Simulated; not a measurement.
Start of a relaxation of Y-slab on MoTe2 (a run towards one local minimum of the spacing) (MoTe2 trigonal-prismatic (1H); facing atoms over hollows or bridges; layers strained to one cell):

```xyz
7
Lattice="3.5036 0.0000 0.0000 -1.7518 3.0342 0.0000 0.0000 0.0000 32.9500" Properties=species:S:1:pos:R:3 pbc="T T T"
Te     1.7518     1.0114     9.0000
Mo     0.0000     2.0228    10.8100
Te     1.7518     1.0114    12.6200
Y      0.0000     0.0000    15.5200
Y      0.0000     2.0228    18.3300
Y      0.0000     0.0000    21.1400
Y      0.0000     2.0228    23.9500
```

Calculation: PBE+D3(BJ) (plane waves to 420 eV, PAW). No spin–orbit coupling; the runs are not spin-polarised. Its k-point mesh 15×15×1, Fermi–Dirac width 0.05 eV. A dipole correction is on.

Held fixed: the whole cell; x and y of atoms 6, 7 are held; free forces relaxed under 0.012 eV/Å.

**Question.** What does it relax into, and how much energy is released?

**Answer.** The energy falls by 0.085 eV, and the end has space group P3m1, which the start had and the run cannot lower; the largest move of an atom within the cell is 0.176 Å (Te3).

```xyz
7
Lattice="3.5036 0.0000 0.0000 -1.7518 3.0342 0.0000 0.0000 0.0000 32.9500" Properties=species:S:1:pos:R:3 pbc="T T T"
Te     1.7518     1.0114     9.1044
Mo     0.0000     2.0228    10.9170
Te     1.7518     1.0114    12.7963
Y      0.0000     0.0000    15.4138
Y      0.0000     2.0228    18.1756
Y      0.0000     0.0000    21.0769
Y      0.0000     2.0228    23.8861
```
